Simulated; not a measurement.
System: BaS3 (P-42₁m, No. 113). Method: HSE06+SOC (PAW).

Numerical settings: plane-wave cutoff 460 eV, 4×4×6 k mesh (along the axes of the cell as run), Fermi–Dirac smearing 0.01 eV, PAW data made under PBE.

Cell (measured lattice):

```cif
data_Ba2S6
_chemical_formula_sum 'Ba2 S6'
_space_group_name_H-M_alt 'P 1'
_space_group_IT_number 1
_cell_length_a 6.87100
_cell_length_b 6.87100
_cell_length_c 4.16810
_cell_angle_alpha 90.000
_cell_angle_beta 90.000
_cell_angle_gamma 90.000
loop_
_space_group_symop_operation_xyz
  'x, y, z'
loop_
_atom_site_label
_atom_site_type_symbol
_atom_site_fract_x
_atom_site_fract_y
_atom_site_fract_z
_atom_site_occupancy
Ba1 Ba 0.00000 0.00000 0.00000 1
Ba2 Ba 0.50000 0.50000 0.00000 1
S1 S 0.00000 0.50000 0.20600 1
S2 S 0.50000 0.00000 0.79400 1
S3 S 0.17970 0.32030 0.47600 1
S4 S 0.67970 0.17970 0.52400 1
S5 S 0.32030 0.82030 0.52400 1
S6 S 0.82030 0.67970 0.47600 1
```

Q: Predict the band gap.

A: 
band gap: 2.45 eV (direct)

Note: cell and atoms aren't relaxed at this level (largest force component 0.22 eV/Å, pressure 0.4 GPa).

Static lattice: no zero-point or thermal effects.
